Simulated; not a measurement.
# F-capped Ge nanowire along [110], 8 atoms a period besides the caps

Levels: PBE (plane waves to 420 eV, PAW); PBE with spin-orbit coupling; r2SCAN (plane waves to 500 eV, PAW); HSE06. Unmarked values and the geometry are of the first. Mesh 1×1×8. No spin polarisation. Periodic along z alone, with about 11 Å of vacuum beside it. An idealised model, cut from the bulk lattice. It keeps the symmetry and period of its start, so it need not be a minimum against all distortions. Values not marked SOC lack spin–orbit coupling. HSE06 ran on a 1×1×5 mesh and at PBE's edge points. Buckling under compression is shut out by symmetry and the short period.

```
Quantity                                                                         Result
-----------------------------------------------  --------------------------------------
period along the axis (16 atoms)                                                4.215 Å
largest distance between nuclei across the axis                                  9.57 Å
energy over the bulk Ge and F2 molecule          -2763 meV per atom other than the caps
PBE gap                                                            0.86 eV, direct at Γ
electron mass along the axis (PBE)                                             0.047 mₑ
hole mass along the axis (PBE)                                                 0.047 mₑ
PBE+SOC gap at this geometry                                                    0.86 eV
r2SCAN gap at this geometry                                                     1.17 eV
HSE06 gap at this geometry                                                      1.62 eV
axial stiffness dF/dε                                                             55 nN
```

```yaml
crystal:
  lattice:
    - [18.00000, 0.00000, 0.00000]
    - [0.00000, 20.50000, 0.00000]
    - [0.00000, 0.00000, 4.21462]
  atoms:
    - { symbol: Ge, position: [0.38890, 0.46657, 0.00000] }
    - { symbol: Ge, position: [0.38890, 0.53343, 0.50000] }
    - { symbol: Ge, position: [0.50000, 0.32824, 0.50000] }
    - { symbol: Ge, position: [0.50000, 0.39363, 0.00000] }
    - { symbol: Ge, position: [0.50000, 0.60637, 0.50000] }
    - { symbol: Ge, position: [0.50000, 0.67176, 0.00000] }
    - { symbol: Ge, position: [0.61110, 0.46657, 0.00000] }
    - { symbol: Ge, position: [0.61110, 0.53343, 0.50000] }
    - { symbol: F, position: [0.30981, 0.41603, 0.00000] }
    - { symbol: F, position: [0.30981, 0.58397, 0.50000] }
    - { symbol: F, position: [0.42301, 0.27646, 0.50000] }
    - { symbol: F, position: [0.57699, 0.27646, 0.50000] }
    - { symbol: F, position: [0.42301, 0.72354, 0.00000] }
    - { symbol: F, position: [0.57699, 0.72354, 0.00000] }
    - { symbol: F, position: [0.69019, 0.41603, 0.00000] }
    - { symbol: F, position: [0.69019, 0.58397, 0.50000] }
```
